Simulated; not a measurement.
Surface energy of the (110) surface of zinc-blende GaP in its 1x1 cell (cut with top plane Ga + P, bottom plane Ga + P), outermost plane spacing 1.95 Å in the ideal cut, worked from total energies, which count from the potentials' own zero.

Computed with PBE (plane waves to 420 eV, PAW).

Set-up: 14 atoms, Ga7P7, 11.7 Å thick at the start; mesh 7x5x1; 0.025 eV smearing; dipole correction on; all atoms relaxed; held to the start's symmetry, so lower structures may exist; no spin, no spin-orbit, no U.

```json
[
 {"quantity": "slab, Ga7P7", "value": "-31774.8938 eV"},
 {"quantity": "bulk cell, GaP, on the slab's in-plane mesh", "value": "-4539.5586 eV"},
 {"quantity": "area of one face", "value": "21.447 Å²"}
]
```

Task: What surface energy follows, as the mean over the slab's two faces?

Result: the slab holds N = 7 bulk cells, so E(slab) − N·E(bulk) = 2.016 eV. Divided by 2A = 42.89 Å² this is 47.0 meV/Å², and with 1 eV/Å² = 16.02 J/m², γ = 0.75 J/m².
